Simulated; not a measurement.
BeTe, response to strain

The reference is BeTe in the zinc blende structure (space group F-43m, No. 216; a = 5.657 Å). Axes: x, y, z lie along the cube axes.

Strains are applied to the cell and any free atomic positions relax.

Calculations: r2SCAN, PAW, 500 eV (no spin-orbit coupling).

Candidates:
(a) tensor shear ε_xy = +0.86 %
(b) tensor shear ε_xy = +1.71 %
(c) tensor shear ε_xy = +1.43 %
(d) tensor shear ε_xy = +0.57 %
(e) tensor shear ε_xy = +0.29 %

For the base:

The smallest direct gap is 4.04 eV.

Problem. Order them by smallest direct gap, highest first.

Solution. (e) tensor shear ε_xy = +0.29 % (3.99 eV), (d) tensor shear ε_xy = +0.57 % (3.94 eV), (a) tensor shear ε_xy = +0.86 % (3.89 eV), (c) tensor shear ε_xy = +1.43 % (3.79 eV), (b) tensor shear ε_xy = +1.71 % (3.73 eV)

Spin-orbit coupling, missing from the scalar runs, can matter with Te. Stability against distortions was not tested.
